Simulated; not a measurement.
```xyz
64
Lattice="22.447 0.000 0.000 11.223 15.872 -1.984 0.000 0.000 3.968" Properties=species:S:1:pos:R:3 pbc="T T T"
Ag    -0.038     0.034    -0.215
Cl     2.864    -0.033     0.140
Ag     2.738     2.065     2.022
Cl    22.519     1.944     1.965
Ag     5.492     0.084     0.273
Cl     8.091     0.113     0.666
Ag     8.278     2.050     2.566
Cl     5.414     2.107     2.287
Ag     5.508     4.016     0.316
Cl     8.356     3.930     0.517
Ag     8.326     5.912     2.547
Cl     5.636     5.915     2.315
Ag     5.516     7.943     0.208
Cl     8.160     7.968     0.599
Ag     8.616     9.639     2.708
Cl    27.796    10.041     2.039
Ag    11.285     0.002     1.041
Cl    14.002     0.114     0.400
Ag    13.911     1.964     2.507
Cl    11.060     1.981     2.618
Ag    11.105     3.999     0.692
Cl    13.813     3.965     0.754
Ag    14.172     5.858     2.513
Cl    10.982     5.977     2.631
Ag    11.467     7.940     1.125
Cl    14.125     7.680     0.340
Ag    14.146    10.164     3.491
Cl    11.269     9.852     3.412
Ag    11.168    11.932    -2.489
Cl    13.782    11.945    -2.489
Ag    14.000    13.951    -0.112
Cl    11.082    13.995    -0.387
Ag    16.771     0.012     0.107
Cl    19.549     0.113    -0.160
Ag    19.543     2.020     1.866
Cl    16.744     2.043     2.320
Ag    16.697     3.985     0.043
Cl    19.750     3.885    -0.039
Ag    19.679     5.855     1.877
Cl    16.975     5.822     1.827
Ag    16.955     8.120     0.520
Cl    19.622     7.888    -0.220
Ag    19.612     9.737     1.718
Cl    16.656     9.881     2.526
Ag    17.712    12.237    -1.816
Cl    19.798    11.625    -0.273
Ag    19.594    14.141     0.693
Cl    16.831    13.804     0.345
Ag    22.433     3.984    -0.105
Cl     2.688     4.070     0.041
Ag    25.221     6.003     1.993
Cl    22.389     5.995     1.863
Ag    22.468     7.937    -0.188
Cl    25.312     7.902    -0.004
Ag    25.160    10.017     1.801
Cl    22.518     9.817     1.770
Ag    22.440    12.063    -0.653
Cl    25.034    12.061    -0.260
Ag    25.941    13.595     1.678
Cl    22.146    13.987     1.357
Ag    28.923    11.388    -0.032
Cl     8.517    11.960    -2.321
Ag    30.844    14.038    -0.250
Cl    28.132    13.937    -0.028
```

Relaxed with PBE.

### Question
Which line defects does this cell hold, and where do they run?

### Answer
AgCl (rock salt), {110} screw dipole: two lines along the third cell vector, Burgers vector (0.00, 0.00, 3.97) Å and its opposite, glide plane {110}, near (x, y) = (29, 13) Å and (18, 11) Å.
